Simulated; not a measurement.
A structure of (Si,C) alloy cell CSi15 (diamond start) off equilibrium:

```yaml
crystal:
  lattice:
    - [5.32459, 5.32345, 5.32270]
    - [5.32452, -5.32452, 5.32384]
    - [5.32345, 5.32459, -5.32270]
  atoms:
    - { symbol: Si, position: [0.75540, 0.24669, 0.75862] }
    - { symbol: Si, position: [0.75748, 0.49500, 0.48421] }
    - { symbol: Si, position: [0.00494, 0.49263, 0.75539] }
    - { symbol: Si, position: [0.75582, 0.77473, 0.24418] }
    - { symbol: Si, position: [0.99708, 0.75295, 0.50412] }
    - { symbol: Si, position: [0.24540, 0.75966, 0.75460] }
    - { symbol: Si, position: [0.75491, 0.00566, 0.03597] }
    - { symbol: Si, position: [0.96403, 0.00566, 0.24510] }
    - { symbol: Si, position: [0.24246, 0.00634, 0.51157] }
    - { symbol: Si, position: [0.48843, 0.00634, 0.75754] }
    - { symbol: C, position: [0.99708, 0.25442, 0.00292] }
    - { symbol: Si, position: [0.24138, 0.24669, 0.24460] }
    - { symbol: Si, position: [0.53519, 0.21478, 0.46481] }
    - { symbol: Si, position: [0.24461, 0.49264, 0.99507] }
    - { symbol: Si, position: [0.51579, 0.49501, 0.24252] }
    - { symbol: Si, position: [0.49588, 0.75295, 0.00292] }
    - { symbol: Si, position: [0.50754, 0.24366, 0.73843] }
    - { symbol: Si, position: [0.50460, 0.49034, 0.49540] }
    - { symbol: Si, position: [0.75292, 0.49705, 0.74588] }
    - { symbol: Si, position: [0.50539, 0.75737, 0.25494] }
    - { symbol: Si, position: [0.74506, 0.75736, 0.49461] }
    - { symbol: Si, position: [0.99252, 0.75499, 0.76579] }
    - { symbol: Si, position: [0.50862, 0.00331, 0.00540] }
    - { symbol: C, position: [0.75292, 0.99558, 0.24708] }
    - { symbol: Si, position: [0.99460, 0.00331, 0.49138] }
    - { symbol: Si, position: [0.21481, 0.03522, 0.78519] }
    - { symbol: Si, position: [0.78597, 0.24435, 0.00491] }
    - { symbol: Si, position: [0.99510, 0.24434, 0.21403] }
    - { symbol: Si, position: [0.26157, 0.24366, 0.49246] }
    - { symbol: Si, position: [0.99418, 0.47527, 0.00582] }
    - { symbol: Si, position: [0.25412, 0.49705, 0.24708] }
    - { symbol: Si, position: [0.23421, 0.75499, 0.00748] }
```

Level of theory: PBE (plane waves to 420 eV, PAW). Spin–orbit coupling is left out. Its k-point mesh 3×3×3, Fermi–Dirac width 0.01 eV.

What forces act on the atoms (eV/Å, in the order given), and what is the pressure?


```csv
atom,Fx,Fy,Fz
Si1,-0.167,-0.071,-0.008
Si2,0.132,-0.105,-0.074
Si3,-0.119,0.025,0.225
Si4,0.069,-0.069,0.034
Si5,0.121,0.007,-0.137
Si6,-0.313,0.313,-0.051
Si7,0.058,0.058,-0.019
Si8,-0.058,-0.058,-0.019
Si9,-0.369,-0.166,0.141
Si10,0.166,0.369,0.141
C11,-0.010,0.010,0.004
Si12,0.071,0.167,-0.008
Si13,-0.210,0.210,0.149
Si14,-0.025,0.119,0.225
Si15,0.105,-0.132,-0.074
Si16,-0.007,-0.121,-0.137
Si17,0.369,0.166,-0.141
Si18,0.313,-0.313,0.051
Si19,-0.121,-0.007,0.137
Si20,0.025,-0.119,-0.225
Si21,0.119,-0.025,-0.225
Si22,-0.132,0.105,0.074
Si23,-0.071,-0.167,0.008
C24,0.010,-0.010,-0.004
Si25,0.167,0.071,0.008
Si26,0.210,-0.210,-0.149
Si27,0.058,0.058,0.019
Si28,-0.058,-0.058,0.019
Si29,-0.166,-0.369,-0.141
Si30,-0.069,0.069,-0.034
Si31,0.007,0.121,0.137
Si32,-0.105,0.132,0.074
```

Pressure: 0.21 GPa.
